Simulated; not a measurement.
# How far PBE and r2SCAN part for CsSnI3

Start from CsSnI₃ in the cubic perovskite structure (space group Pm-3m, No. 221; a = 6.271 Å).

(Cell as relaxed with PBE.)

Levels (PAW, earlier PAW set): PBE (420 eV, spin-orbit coupling left out); r2SCAN (500 eV, no spin-orbit coupling).

Each level relaxes its own structure, PBE on a 5×5×5 k-mesh and r2SCAN on 6×6×6. On the 6×6×6 mesh used for the final run, the PBE cell is still under 0.11 GPa of pressure, so its relaxed volume would be slightly larger there.

| quantity | PBE | r2SCAN |
|---|---|---|
| volume per atom | 49.33 Å³ | 48.25 Å³ |
| lattice parameter a | 6.271 Å | 6.225 Å |
| band gap | 0.45 eV | 0.46 eV |
| gap character | direct at R | direct at R |
| electron mass (degenerate bands, along [100]) | 0.035, 0.75, 0.75 mₑ | 0.032, 0.78, 0.78 mₑ |
| hole mass (principal values) | 0.048 mₑ | 0.042 mₑ |

PBE's volume per atom lies 1.08 Å³ above r2SCAN's (2.2 %); PBE's lattice parameter a lies 0.046 Å above r2SCAN's (0.7 %); the band gaps are too close to rank, given the different relaxation meshes; the two agree on the gap character. Neither level is exact; r2SCAN is the comparison here, not a measurement.

With I present, leaving out spin-orbit coupling can change the band edges. Masses are band curvatures over ±0.01 Å⁻¹ around the edge. One number stands for values within 4 % of each other. Stability against distortions was not tested. Many cubic perovskites are stable only at high temperature; tilts and polar distortions were not tested.
